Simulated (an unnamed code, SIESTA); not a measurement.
# ZnS (P6_3mc, 8 atoms in the cell) computed with different codes at matched settings

Band-structure calculation.

```
CELL_PARAMETERS angstrom
      3.88551     0.00000     0.00000
     -1.94276     3.36495     0.00000
      0.00000     0.00000    12.70290
ATOMIC_POSITIONS crystal
  Zn 0.66667 0.33333 0.74993
  Zn 0.33333 0.66667 0.24993
  Zn 0.00000 0.00000 0.50000
  Zn 0.00000 0.00000 0.00000
  S  0.66667 0.33333 0.93773
  S  0.33333 0.66667 0.43773
  S  0.00000 0.00000 0.68734
  S  0.00000 0.00000 0.18734
```

Shared settings, as the unnamed code writes them: kpoints.mp_grid.grid = 5 5 2; scf.occupations.method = fixed. Potentials and cutoffs stand in the table.

| code | model | gap along the path (eV) | smallest direct gap (eV) | cutoff |
|---|---|---|---|---|
| unnamed code | PBE, PAW files | 1.92 | 1.92 | 30.9 Ry |
| SIESTA | GGA PBE, numerical atomic orbitals TZP, PseudoDojo PBE standard norm-conserving potentials (rewritten from UPF to PSML) | 2.17 | 2.17 | grid 400 Ry |

The spread over the programs that give each value: gap along the path within 0.25 eV; smallest direct gap within 0.25 eV.

SIESTA uses small atom-centred bases, whose incompleteness enters pressures, forces and empty levels differently from a plane-wave cutoff.

The starting cell comes from a database of computed structures (which also holds hypothetical and non-ambient phases and stackings), without a prior relaxation at this level. Its lattice was rescaled by a random factor within 2.5 % of one.

Keys are those of the unnamed code.
